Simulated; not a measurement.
Start of a relaxation of MoTe2 on WTe2 (WTe2 trigonal-prismatic (1H), a metastable form; MoTe2 trigonal-prismatic (1H); layers strained to one cell):

```xyz
6
Lattice="3.5102 0.0000 0.0000 -1.7551 3.0399 0.0000 0.0000 0.0000 28.3400" Properties=species:S:1:pos:R:3 pbc="T T T"
Te     1.7551     1.0133     9.0000
W      0.0000     2.0266    10.8100
Te     1.7551     1.0133    12.6200
Te     1.7551     1.0133    15.7200
Mo     0.0000     2.0266    17.5300
Te     1.7551     1.0133    19.3400
```

Method: PBE+D3(BJ) (plane waves to 420 eV, PAW). No spin–orbit coupling; the runs are not spin-polarised. Its k-point mesh 9×9×1, Fermi–Dirac width 0.01 eV. A dipole correction is on.

Held fixed: the whole cell; free forces relaxed under 0.012 eV/Å.

Question: What does it relax into, and how much energy is released?

Answer: The energy falls by 0.496 eV, and the end has space group P3m1, which the start had and the run cannot lower; the largest move of an atom within the cell is 0.471 Å (Te1).

```xyz
6
Lattice="3.5102 0.0000 0.0000 -1.7551 3.0399 0.0000 0.0000 0.0000 28.3400" Properties=species:S:1:pos:R:3 pbc="T T T"
Te     1.7551     1.0133     8.5294
W      0.0000     2.0266    10.3529
Te     1.7551     1.0133    12.1768
Te     1.7551     1.0133    16.1726
Mo     0.0000     2.0266    17.9871
Te     1.7551     1.0133    19.8013
```
